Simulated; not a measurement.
# What uniaxial strain ε_zz = −2.00 % does to BaTe

The reference is BaTe in the rock salt structure (space group Fm-3m, No. 225; a = 7.0644 Å). Axes: x, y, z lie along the cube axes.

It is then changed as follows: the cell is compressed by 2.00 % along z with no lateral relaxation, atoms relaxed at fixed cell.

Level of theory: PBE, without spin-orbit coupling. Γ-centred 8×8×8 mesh, Fermi–Dirac width 0.05 eV.

```csv
quantity,base,changed,shift
volume per atom,44.07 Å³,43.19 Å³,-0.88 Å³
space group,Fm-3m (No. 225),I4/mmm (No. 139),–
shortest interatomic distance,353.2 pm,346.2 pm,-7.06 pm
energy relative to the base (free energy F),0 meV/atom,+4.0 meV/atom,+4.0 meV/atom
band gap,1.66 eV,1.58 eV,-0.073 eV
gap character,–,"indirect, Γ → M",–
smallest direct gap,2.01 eV,1.93 eV,-0.075 eV
electron mass,"1.3 mₑ along k, 0.28 mₑ across (at X)","1.3 mₑ along k, 0.28 mₑ across (at X)",–
hole mass,–,"0.16 mₑ along z, 1.3 mₑ across (at Γ)",–
"valence-band top at Γ (three highest levels, from the VBM)","0.00, 0.00, 0.00 eV","0.00, -0.05, -0.05 eV",–
"stress (xx, yy, zz, yz, xz, xy; compression positive)",–,"(0.20, 0.20, 1.53, 0.00, 0.00, 0.00) GPa",–
```

Cost of the whole job for the changed cell (relaxation, final SCF and bands): around 10 core-seconds (rough).

With Te present, leaving out spin-orbit coupling can change the band edges. Effective masses come from finite differences of ±0.01 Å⁻¹. Along k means along the line from Γ to the band edge. Stability against distortions was not tested. Labels are those of the standard path for the cell's own space group.
